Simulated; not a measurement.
Start of a relaxation of GaS on GaS (facing atoms over hollows or bridges):

```
CELL_PARAMETERS angstrom
      3.59134     0.00000     0.00000
     -1.79567     3.11019     0.00000
      0.00000     0.00000    30.38000
ATOMIC_POSITIONS crystal
  S  0.66667 0.33333 0.29625
  Ga 0.33333 0.66667 0.33213
  Ga 0.33333 0.66667 0.41310
  S  0.66667 0.33333 0.44898
  S  0.00000 0.00000 0.55102
  Ga 0.66667 0.33333 0.58690
  Ga 0.66667 0.33333 0.66787
  S  0.00000 0.00000 0.70375
```

Computed with PBE (plane waves to 420 eV, PAW). Spin–orbit coupling is left out. Its k-point mesh 9×9×1, Fermi–Dirac width 0.01 eV. A dipole correction is on.

Without a dispersion term the force test is met over a range of spacings. Held fixed: the whole cell; free forces relaxed under 0.012 eV/Å.

What does it relax into, and how much energy is released?

The energy falls by 0.052 eV, and the end has space group P3m1, which the start had and the run cannot lower; the largest move of an atom within the cell is 0.635 Å (S1).

```
CELL_PARAMETERS angstrom
      3.59134     0.00000     0.00000
     -1.79567     3.11019     0.00000
      0.00000     0.00000    30.38000
ATOMIC_POSITIONS crystal
  S  0.66667 0.33333 0.27535
  Ga 0.33333 0.66667 0.31159
  Ga 0.33333 0.66667 0.39290
  S  0.66667 0.33333 0.42913
  S  0.00000 0.00000 0.57087
  Ga 0.66667 0.33333 0.60710
  Ga 0.66667 0.33333 0.68841
  S  0.00000 0.00000 0.72465
```
